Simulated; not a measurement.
Base system: CdSiP2 in the chalcopyrite structure (space group I-42d, No. 122).

```
CdSiP2
1.0
   -2.82216     2.82216     5.25016
    2.82216    -2.82216     5.25016
    2.82216     2.82216    -5.25016
Cd Si P
2 2 4
Direct
  0.75000   0.25000   0.50000
  0.00000   0.00000   0.00000
  0.25000   0.75000   0.50000
  0.50000   0.50000   0.00000
  0.16769   0.12500   0.54269
  0.58231   0.62500   0.45731
  0.37500   0.83231   0.95731
  0.87500   0.41769   0.04269
```

Cartesian axes are those of the cell as printed.

Levels (PAW, earlier PAW set): PBEsol (420 eV, scalar-relativistic without spin-orbit coupling); HSE06 (420 eV, spin-orbit coupling left out).

Its gap is 1.24 eV with PBEsol and 2.00 eV with HSE06.

One thing is altered: biaxial strain −0.87 %, plane normal [001], relaxed out of plane (Cartesian); in-plane vectors clamped, the third vector and the atoms free.

With PBEsol the gap becomes 1.33 eV.

Q: If the HSE06 correction stayed the same, what would the HSE06 gap be, and what does the HSE06 run give?

A: A rigid correction of +0.76 eV gives 2.09 eV. The HSE06 run gives 2.09 eV, so the two effects roughly add.

Single points use the geometry relaxed with PBEsol. Whether these cells are dynamically stable was not tested.
